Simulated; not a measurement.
# Short convergence ladders for Y (P-3m1, 2 atoms in the cell)

```xyz
2
Lattice="1.8195 -3.1515 0.0000 1.8195 3.1515 0.0000 0.0000 0.0000 5.7128" Properties=species:S:1:pos:R:3 pbc="T T T"
Y      1.8195     1.0505     1.4782
Y      1.8195    -1.0505     4.2846
```

Base method: PBE (plane waves, PAW).

Base settings: basis.ecutwfc = 30.9 Ry; kpoints.mp_grid.grid = 10 10 6; hamiltonian.xc = pbe; hamiltonian.pseudopotentials = {kind: paw} (the program's default PAW files); scf.occupations.method = gaussian; scf.occupations.width = 0.0073 Ry.

The count of work is k-points × plane waves × bands × iterations; it is no time. 

**The width of Fermi-Dirac smearing**

In this ladder: kpoints.mp_grid.grid = 16 16 10; scf.occupations.method = fermi_dirac.

Narrow widths need finer meshes than wide ones, so the last steps can hold mesh noise.

Only quantities that move along the ladder and can be compared are tabulated; pressure and forces are left out, as mesh noise rules them at narrow widths.

| scf.occupations.width | free energy less the last step's (meV/atom) | energy extrapolated to zero width less the last step's (meV/atom) |
|---|---|---|
| 0.0735 Ry | -2168.97 | -269.76 |
| 0.0367 Ry | -609.19 | -45.74 |
| 0.022 Ry | -232.25 | -21.33 |
| 0.0147 Ry | -107.48 | -10.94 |
| 0.0073 Ry | -23.34 | -1.50 |
| 0.0037 Ry | 0.00 | 0.00 |

Widest scf.occupations.width that holds the energy extrapolated to zero width within 2 meV/atom: not settled: the last two steps still differ by 1.5 meV/atom, over half the tolerance, so the ladder does not show it.

Widest scf.occupations.width that holds the free energy within 5 meV/atom: not settled: the last two steps still differ by 23 meV/atom, over half the tolerance, so the ladder does not show it.

The extrapolation to zero width removes most of the smearing's effect on the energy.

**The width of Methfessel-Paxton smearing**

In this ladder: kpoints.mp_grid.grid = 16 16 10; scf.occupations.method = methfessel_paxton.

Narrow widths need finer meshes than wide ones, so the last steps can hold mesh noise.

Only quantities that move along the ladder and can be compared are tabulated; pressure and forces are left out, as mesh noise rules them at narrow widths.

```tsv
scf.occupations.width	free energy less the last step's (meV/atom)
0.0735 Ry	-30.03
0.0367 Ry	-11.25
0.022 Ry	-2.48
0.0147 Ry	-0.42
0.0073 Ry	-0.03
0.0037 Ry	0.00
```

Widest scf.occupations.width that holds the free energy within 5 meV/atom of the last step, with all finer ones: 0.022 Ry; the step before is off by 11 meV/atom.

**The mesh under tetrahedron occupations**

In this ladder: scf.occupations.method = tetrahedron; scf.occupations.width = default.

Only quantities that move along the ladder and can be compared are tabulated.

| kpoints.mp_grid.grid | free energy less the last step's (meV/atom) | pressure (GPa) | largest difference of a force vector from the last step's (eV/Å) | count of work / last |
|---|---|---|---|---|
| 4 4 3 | 6.21 | 0.01 | 0.014 | 0.012 |
| 5 5 3 | 16.36 | 0.33 | 0.014 | 0.016 |
| 7 7 4 | -4.14 | 0.23 | 0.013 | 0.036 |
| 8 8 5 | 5.57 | 0.10 | 0.022 | 0.052 |
| 10 10 6 | -0.64 | 0.17 | 0.015 | 0.093 |
| 13 13 7 | 1.26 | 0.15 | 0.010 | 0.16 |
| 16 16 9 | 0.25 | 0.15 | 0.007 | 0.30 |
| 20 20 11 | -0.11 | 0.16 | 0.002 | 0.55 |
| 24 24 14 | 0.00 | 0.15 | 0.000 | 1.0 |

Coarsest kpoints.mp_grid.grid that holds the pressure within 0.05 GPa of the last step, with all finer ones: 10 10 6, at 0.093 of the last step's count of work; the step before is off by 0.06 GPa.

Coarsest kpoints.mp_grid.grid that holds the free energy within 1 meV/atom of the last step, with all finer ones: 16 16 9, at 0.30 of the last step's count of work; the step before is off by 1.3 meV/atom.

On the base run: the starting cell has typed, rounded lattice constants, without a prior relaxation at this level. Its lattice was rescaled by up to half a per cent. One atom was moved a little off its site on purpose. The program's pressure includes its estimate of the finite-basis (Pulay) stress.

Left out of this page: 4 runs of the series outside the window shown, repeating another row's setting, or not comparable.

Keys are those of the program.
